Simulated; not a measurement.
A geometry from early in the relaxation of the (115) surface of silicon, 2 pairs of surface atoms bonded, Ge on all surface atoms, H on every dangling bond (bottom of the slab: built like the top, H on every dangling bond, free).

```
CELL_PARAMETERS angstrom
      7.73575     0.00000     0.00000
      1.93394    10.04903     0.00000
      0.00000     0.00000    31.50000
ATOMIC_POSITIONS crystal
  Si 0.10077 0.00000 0.30231
  Si 0.39923 0.00000 0.30231
  Si 0.44444 0.22222 0.32738
  Si 0.94444 0.22222 0.32738
  Si 0.19336 0.62963 0.33573
  Si 0.49182 0.62963 0.33573
  Si 0.53704 0.85185 0.36079
  Si 0.03704 0.85185 0.36079
  Si 0.18519 0.25926 0.36915
  Si 0.68519 0.25926 0.36915
  Si 0.62963 0.48148 0.39421
  Si 0.12963 0.48148 0.39421
  Si 0.27778 0.88889 0.40257
  Si 0.77778 0.88889 0.40257
  Si 0.72222 0.11111 0.42763
  Si 0.22222 0.11111 0.42763
  Si 0.37037 0.51852 0.43599
  Si 0.87037 0.51852 0.43599
  Si 0.81481 0.74074 0.46105
  Si 0.31481 0.74074 0.46105
  Si 0.46296 0.14815 0.46941
  Si 0.96296 0.14815 0.46941
  Si 0.90741 0.37037 0.49447
  Si 0.40741 0.37037 0.49447
  Si 0.55556 0.77778 0.50283
  Si 0.05556 0.77778 0.50283
  Si 0.00000 0.00000 0.52789
  Si 0.50000 0.00000 0.52789
  Si 0.64815 0.40741 0.53625
  Si 0.14815 0.40741 0.53625
  Si 0.09259 0.62963 0.56131
  Si 0.59259 0.62963 0.56131
  Si 0.74074 0.03704 0.56966
  Si 0.24074 0.03704 0.56966
  Si 0.18519 0.25926 0.59473
  Si 0.68519 0.25926 0.59473
  Si 0.83333 0.66667 0.60308
  Si 0.33333 0.66667 0.60308
  Si 0.27778 0.88889 0.62815
  Si 0.77778 0.88889 0.62815
  Si 0.92593 0.29630 0.63650
  Si 0.42593 0.29630 0.63650
  Ge 0.26960 0.51852 0.66157
  Ge 0.97114 0.51852 0.66157
  Ge 0.01852 0.92593 0.66992
  Ge 0.51852 0.92593 0.66992
  Ge 0.36219 0.14815 0.69498
  Ge 0.06373 0.14815 0.69498
  H  0.05354 0.97582 0.25785
  H  0.45855 0.97582 0.25785
  H  0.42130 0.31479 0.29083
  H  0.92130 0.31479 0.29083
  H  0.14613 0.60545 0.29127
  H  0.55115 0.60545 0.29127
  H  0.31971 0.54417 0.70873
  H  0.90821 0.54417 0.70873
  H  0.04307 0.82773 0.70869
  H  0.54307 0.82773 0.70869
  H  0.41230 0.17380 0.74215
  H  0.00080 0.17380 0.74215
```

Set-up: 60 atoms, 15.3 Å thick at the start with caps and adatoms; mesh 4x3x1; 0.025 eV smearing; dipole correction on; one frame; no symmetry held; no spin, no spin-orbit, no U.

Task: Which of the free atoms feel forces over three tenths of the largest in PBE, and what are they? Held atoms (counted from 1): 21, 22, 23, 24, 25, 26, 27, 28.

Result: 

```
atom  Fx (eV/Å)     Fy     Fz
----  ---------  -----  -----
Ge43       2.31  -0.23  -0.42
Ge44      -2.29  -0.25  -0.39
Ge47       2.22  -0.01  -0.28
Ge48      -2.21   0.03  -0.28
Si1       -1.26   0.57   1.38
Si2        1.26   0.53   1.37
Si5       -1.23   0.48   1.39
Si6        1.22   0.49   1.36
Si7       -1.21  -0.33  -1.08
Si8        1.21  -0.36  -1.08
Si42      -1.01   0.26   0.74
Si41       1.00   0.22   0.74
Si3       -0.64  -0.91   0.11
Si4        0.65  -0.92   0.07
Si11      -0.55   0.25  -0.77
Si39       0.00  -0.70  -0.62
Si12       0.55   0.09  -0.64
Ge46      -0.36   0.03   0.63
Ge45       0.35   0.03   0.60
```
